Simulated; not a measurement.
Here is the system:

```yaml
crystal:
  lattice:
    - [0.00000, 2.73436, 2.81529]
    - [2.73436, 0.00000, 2.81529]
    - [2.73436, 2.73436, 0.00000]
  atoms:
    - { symbol: P, position: [0.25000, 0.25000, 0.25000] }
    - { symbol: Al, position: [0.00000, 0.00000, 0.00000] }
```

No spin polarisation.

Computed with PBE/PAW, no spin-orbit coupling. k-mesh 10×10×10 (Γ-centred); smearing 0.05 eV (Fermi–Dirac).

### Question
Predict the valence-band top at Γ and smallest direct gap.

### Answer
The valence-band top at Γ (three highest levels, from the VBM) comes out as 0.00, 0.00, -0.14 eV and the smallest direct gap comes out as 2.96 eV.

Load acts through the strain it causes; cell and atoms are relaxed under it. Stability under load was not tested beyond the relaxation. The cell was made from AlP in the zinc blende structure (space group F-43m, No. 216) by this change: uniaxial stress, 2 GPa tension along z.
